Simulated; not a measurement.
A self-consistent single point of MnSi (P2_13, 8 atoms in the cell) with the unnamed code.

Computed with PBE (plane waves, PAW; the unnamed code).

The change in words: lattice scaled by 0.98. Reference geometry:
```xyz
8
Lattice="4.3721 0.0000 0.0000 0.0000 4.3721 0.0000 0.0000 0.0000 4.3721" Properties=species:S:1:pos:R:3 pbc="T T T"
Mn     1.5894     0.5966     3.7755
Mn     0.5966     3.7755     1.5894
Mn     3.7755     1.5894     0.5966
Mn     2.7827     2.7827     2.7827
Si     2.8603     3.6979     0.6743
Si     3.6979     0.6743     2.8603
Si     0.6743     2.8603     3.6979
Si     1.5118     1.5118     1.5118
```
Moments meant for the start (each program seeds them in its own way; μB, in the order of the atoms Mn Mn Mn Mn Si Si Si Si): 4.0 4.0 4.0 4.0 0.0 0.0 0.0 0.0.

Reference input (self-consistent single point, DFT, PBE, plane waves, default PAW files): basis.ecutwfc = 420 eV; kpoints.mp_grid.grid = 5 5 5; hamiltonian.xc = pbe; hamiltonian.pseudopotentials = {kind: paw} (the program's default PAW files); magnetization.spin_polarized = true; scf.occupations.method = fermi_dirac; scf.occupations.width = 0.136 eV. This run's input differs from it in these lines:

```diff
@@ -3,5 +3,5 @@
   lattice:
-    - [4.372144, 0.000000, 0.000000]
-    - [0.000000, 4.372144, 0.000000]
-    - [0.000000, 0.000000, 4.372144]
+    - [4.284701, 0.000000, 0.000000]
+    - [0.000000, 4.284701, 0.000000]
+    - [0.000000, 0.000000, 4.284701]
   atoms:
```

The program printed (abridged):

```
SCF iter   1: F=—  HF=-18146.708034 eV  |F-HF|=—  |Δ(HF+E_count)|=         —  Δρ=3.19e-1 (↑3.19e-1 ↓1.71e-1)  dr2=1.72e1  dr2_m=4.22e1  M=3.065 μB ∫|m|=3.764 μB  β_m=0.30  ethr=3.10e-3  ⟨swp⟩=7.4  Hψ=5305  notcnv=0  defer=2
Mixer restart at iter 1: flushing history
all-band conjugate gradients solve this SCF's bands
preconditioner: auto → Kerker (q_TF=auto, 2.713 Å⁻¹)
   [... lines left out ...]
SCF iter  13: F=—  HF=-18140.763654 eV  |F-HF|=—  |Δ(HF+E_count)|=   2.38e-8  Δρ=3.10e-6 (↑3.10e-6 ↓2.68e-6)  dr2=2.37e-8  dr2_m=4.24e-11  M=1.344 μB ∫|m|=1.486 μB  β_m=1.00  ethr=1.78e-10  ⟨swp⟩=2.1  Hψ=2144  notcnv=0  defer=113
SCF iter  14: F=-18140.763654 eV  HF=-18140.763654 eV  |F-HF|=2.76e-10  |Δ(HF+E_count)|=   1.74e-9  Δρ=3.76e-7 (↑3.74e-7 ↓3.76e-7)  dr2=3.37e-10  dr2_m=3.75e-13  M=1.344 μB ∫|m|=1.486 μB  ethr=3.12e-11  ⟨swp⟩=8.3  Hψ=4710  notcnv=0
SCF 1 converged in 14 iterations: F = -18140.763654 eV  dr2 = 3.37e-10
Crystal: 8 atoms, lattice volume = 78.661 Å³
Symmetry: 3 space group operations
k-points: 23 of 125 (time reversal used)
SCF iter   1: F=—  HF=-18147.703073 eV  |F-HF|=—  |Δ(HF+E_count)|=         —  Δρ=3.01e-1 (↑3.01e-1 ↓2.34e-1)  dr2=1.77e1  dr2_m=4.72e1  M=1.651 μB ∫|m|=3.066 μB  β_m=0.30  ethr=3.10e-3  ⟨swp⟩=6.7  Hψ=10841  notcnv=0  defer=70
Mixer restart at iter 1: flushing history
preconditioner: auto → Kerker (q_TF=auto, 2.713 Å⁻¹)
spin=Collinear: Kerker preconditioning applied to the charge; magnetization (m = ρ↑ − ρ↓) channel mixes plain (no charge-response kernel on spin).
   [... lines left out ...]
WARN: the starting moments were not kept: the SCF closed with an absolute magnetisation of 1.4e0 μB, where they sum to 16 μB in size (4 sites) …
Absolute magnetization: 1.4860 μB (∫|ρ↑−ρ↓|, with the PAW one-centre terms)
Free energy (F): -18140.763654 eV
Fermi energy:    19.185228 eV
   [... lines left out ...]
  atom   8  Si     0.04151271     0.04151271     0.04151271
--- Stress (GPa, compression-positive) ---
       46.119038       0.000000      -0.000000
        0.000000      46.119038      -0.000000
       -0.000000      -0.000000      46.119038
  P = ⅓ Tr σ = 46.1190 GPa (461.190 kbar)
  The stress holds the Pulay correction. Without it, at fixed plane waves, as pw.x and ABINIT print it: P = 46.0606 GPa
```

The run converged in 14 iterations; 6 more went into a second start with fewer symmetry operations, and the printed result is that of the first. Against the reference run the free energy goes up by 135 meV/atom, the pressure goes from 25.04 to 46.12 GPa, the largest force goes from 0.458 to 0.791 eV/Å and the size of the net moment goes from 0.32 to 0.17 μB/atom.

The starting cell comes from a database of computed structures (which also holds hypothetical and non-ambient phases and stackings), without a prior relaxation at this level. Its lattice was rescaled by a random factor within 2.5 % of one. For this run, on top of that: lattice scaled by 0.98. The moments shrank to a small part of their start, a low-spin state that need not be the lowest. The program warned that a starting moment was not kept. With a pressure of about 46 GPa the cell is away from its equilibrium volume at this level. The unnamed code's pressure includes its estimate of the finite-basis (Pulay) stress.

Keys are those of the unnamed code.
